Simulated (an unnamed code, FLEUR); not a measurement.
A FLEUR input for a self-consistent single point of LaOs2 (Fd-3m, 6 atoms in the cell) (DFT, LDA (Perdew-Zunger), all-electron FLAPW (FLEUR), scalar-relativistic valence):

Input of the input generator:

```
LaOs2 crystal
&input film=f /
-0.0000000000 3.7950830000 3.7950830000
3.7950830000 0.0000000000 3.7950830000
3.7950830000 3.7950830000 0.0000000000
1.8897261246
1.0 1.0 1.0

6
57 0.7500000000 0.7500000000 0.7500000000
57 0.5000000000 0.5000000000 0.5000000000
76 0.1250000000 0.6250000000 0.1250000000
76 0.1250000000 0.1250000000 0.1250000000
76 0.6250000000 0.1250000000 0.1250000000
76 0.1250000000 0.1250000000 0.6250000000

&comp jspins=1 /
&exco xctyp='pz' /
&kpt div1=7 div2=7 div3=7 /
&end /
```

```xml
<?xml version="1.0" encoding="UTF-8" standalone="no"?>
<fleurInput fleurInputVersion="0.39">
   <comment>
      LaOs2 crystal                                                                                       
   </comment>
   <calculationSetup>
      <cutoffs Kmax="4.2" Gmax="14.7" GmaxXC="14.7" numbands="0"/>
      <scfLoop itmax="80" minDistance="0.00001" maxIterBroyd="40" imix="Anderson" alpha="0.05" precondParam="0.0" spinf="2.0"/>
      <coreElectrons ctail="T" frcor="F" kcrel="0" coretail_lmax="0"/>
      <xcFunctional name="pz" relativisticCorrections="F"/>
      <magnetism jspins="1"/>
      <soc l_soc="F" theta="0.0" phi="0.0" spav="F"/>
      <expertModes spex="0" secvar="F"/>
      <geometryOptimization l_f="T" forcealpha="1.0" forcemix="BFGS" epsdisp="0.00001" epsforce="0.00001"/>
      <ldaU l_linMix="F" mixParam="0.05" spinf="1.0"/>
   </calculationSetup>
   <cell>
      <bzIntegration valenceElectrons="78.0" mode="hist" fermiSmearingEnergy="0.00499791">
         <kPointListSelection listName="default-1"/>
         <!-- k-points included here -->
         <xi:include xmlns:xi="http://www.w3.org/2001/XInclude" href="kpts.xml"> </xi:include>
      </bzIntegration>
      <!-- symmetry operations included here -->
      <xi:include xmlns:xi="http://www.w3.org/2001/XInclude" href="sym.xml"> </xi:include>
      <bulkLattice scale="1.0">
         <bravaisMatrix>
            <row-1>    0.0000000000000000     7.1716674901253414     7.1716674901253414</row-1>
            <row-2>    7.1716674901253414     0.0000000000000000     7.1716674901253414</row-2>
            <row-3>    7.1716674901253414     7.1716674901253414     0.0000000000000000</row-3>
         </bravaisMatrix>
      </bulkLattice>
   </cell>
   <atomSpecies>
      <species name="Lanthanum (La)" element="La" atomicNumber="57">
         <mtSphere radius="2.68" gridPoints="925" logIncrement="0.014"/>
         <atomicCutoffs lmax="10" lnonsphr="8"/>
         <electronConfig flipSpins="F">
            <coreConfig>(1s1/2) (2s1/2) (2p1/2) (2p3/2) (3s1/2) (3p1/2) (3p3/2) (4s1/2) (3d3/2) (3d5/2) (4p1/2) (4p3/2) (4d3/2) (4d5/2)</coreConfig>
            <valenceConfig>(5s1/2) (5p1/2) (5p3/2) (6s1/2) (5d3/2) (5d5/2)</valenceConfig>
            <stateOccupation state="(5d3/2)" spinUp="0.2" spinDown="0.2"/>
            <stateOccupation state="(5d5/2)" spinUp="0.3" spinDown="0.3"/>
         </electronConfig>
         <energyParameters s="6" p="6" d="5" f="4"/>
         <lo type="SCLO" l="0" n="5" eDeriv="0"/>
         <lo type="SCLO" l="1" n="5" eDeriv="0"/>
      </species>
      <species name="Osmium (Os)" element="Os" atomicNumber="76">
         <mtSphere radius="2.37" gridPoints="817" logIncrement="0.016"/>
         <atomicCutoffs lmax="10" lnonsphr="8"/>
         <electronConfig flipSpins="F">
            <coreConfig>(1s1/2) (2s1/2) (2p1/2) (2p3/2) (3s1/2) (3p1/2) (3p3/2) (4s1/2) (3d3/2) (3d5/2) (4p1/2) (4p3/2) (5s1/2) (4d3/2) (4d5/2) (4f5/2) (4f7/2)</coreConfig>
            <valenceConfig>(5p1/2) (5p3/2) (6s1/2) (5d3/2) (5d5/2)</valenceConfig>
            <stateOccupation state="(5d3/2)" spinUp="1.2" spinDown="1.2"/>
            <stateOccupation state="(5d5/2)" spinUp="1.8" spinDown="1.8"/>
         </electronConfig>
         <energyParameters s="6" p="6" d="5" f="5"/>
         <lo type="SCLO" l="1" n="5" eDeriv="0"/>
      </species>
   </atomSpecies>
   <atomGroups>
      <atomGroup species="Lanthanum (La)">
         <relPos label="                   1">-3.000/8.000 -3.000/8.000 -3.000/8.000</relPos>
         <relPos label="                   2">3.000/8.000 3.000/8.000 3.000/8.000</relPos>
         <force calculate="T" relaxXYZ="TTT"/>
      </atomGroup>
      <atomGroup species="Osmium (Os)">
         <relPos label="                   3">.0000000000 1.000/2.000 .0000000000</relPos>
         <relPos label="                   4">.0000000000 .0000000000 .0000000000</relPos>
         <relPos label="                   5">1.000/2.000 .0000000000 .0000000000</relPos>
         <relPos label="                   6">.0000000000 .0000000000 1.000/2.000</relPos>
         <force calculate="T" relaxXYZ="TTT"/>
      </atomGroup>
   </atomGroups>
   <output dos="F" band="F" slice="F">
      <checks vchk="F" cdinf="F"/>
      <bandDOS minEnergy="-.5*Htr" maxEnergy="0.5*Htr" sigma="0.015" storeEVData="T"/>
      <vacuumDOS vacdos="F" integ="F" star="F" nstars="0" locx1="0.0" locy1="0.0" locx2="0.0" locy2="0.0" nstm="0" tworkf="0.0"/>
      <unfoldingBand unfoldBand="F" supercellX="1" supercellY="1" supercellZ="1"/>
      <plotting iplot="0" polar="F">
         <plot TwoD="T" vec1="  1.0  0.0  0.0" vec2="  0.0  1.0  0.0" vec3="  0.0  0.0  1.0" zero="  0.0  0.0  0.0" file="plot"/>
      </plotting>
      <chargeDensitySlicing numkpt="0" minEigenval="0.0" maxEigenval="0.0" nnne="0" pallst="F"/>
      <specialOutput eonly="F"/>
      <magneticCircularDichroism mcd="F" energyLo="-10.0" energyUp="0.0"/>
   </output>
  <!-- We include the file relax.xml here to enable relaxations (see documentation) -->
  <xi:include xmlns:xi="http://www.w3.org/2001/XInclude" href="relax.xml"> <xi:fallback/> </xi:include>
</fleurInput>
```

Task: Give the unnamed-code input for the same structure, mesh, smearing and functional.

Result: This is the input that was run; spellings and numerical settings could be chosen otherwise.

Unnamed-code input:
```yaml
# LaOs2
crystal:
  lattice:
    - [0.000000, 3.795083, 3.795083]
    - [3.795083, 0.000000, 3.795083]
    - [3.795083, 3.795083, 0.000000]
  atoms:
    - { symbol: La, position: [0.750000, 0.750000, 0.750000] }
    - { symbol: La, position: [0.500000, 0.500000, 0.500000] }
    - { symbol: Os, position: [0.125000, 0.625000, 0.125000] }
    - { symbol: Os, position: [0.125000, 0.125000, 0.125000] }
    - { symbol: Os, position: [0.625000, 0.125000, 0.125000] }
    - { symbol: Os, position: [0.125000, 0.125000, 0.625000] }
kpoints:
  mp_grid:
    grid: [7, 7, 7]
hamiltonian:
  xc: lda
  pseudopotentials:
    paw: { folder: ./paw }
    kind: paw
scf:
  occupations:
    method: fermi_dirac
    width: 0.01 Ry
output:
  forces: true
  eigenvalues: true
  stress: true
```

Basis, cutoffs, solver keys and any potentials are the target program's own. This input uses DFT, LDA (PW92), plane waves, PAW files made with PBE. LDA parametrisations can differ slightly between programs. The width in Ry is rounded to four decimals.

The starting cell comes from a database of computed structures (which also holds hypothetical and non-ambient phases and stackings), without a prior relaxation at this level. Its lattice was rescaled by a random factor within 2.5 % of one.
